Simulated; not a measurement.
Formation energy of the charge states +1 and 0 (the only ones run) of Mg on the Al site + O vacancy in corundum (start: the Al site; O 1.87 Å away; 120-site cell, 2×2×2 Γ-centred sampling) against the Fermi level, O-rich (Δμ(Al) = -7.45 eV, Δμ(O) = 0.00 eV, Δμ(Mg) = -5.37 eV, bounded by rock-salt MgO; only phases computed here count, gases as isolated molecules at 0 K). These are PBE, PAW (plane waves to 420 eV) values and carry that method's errors.

Details: 120-site cell; 2×2×2 Γ-centred k-points; host gap 5.85 eV; charged states image-corrected; not converged in cell size; flagged in the runs: a host whose relaxation on this sampling wasn't shown to rest.

```
E_F − E_VBM (eV)  q = +1  q = 0
----------------  ------  -----
0.00                1.93   4.79
0.73                2.67   4.79
1.46                3.40   4.79
2.19                4.13   4.79
2.92                4.86   4.79
3.66                5.59   4.79
4.39                6.32   4.79
5.12                7.05   4.79
5.85                7.78   4.79
```

Crossing of the two lines: (+1/0) at 2.86 eV. The charge state −1, with two electrons in the vacancy, wasn't run and may lie lowest at higher Fermi levels.
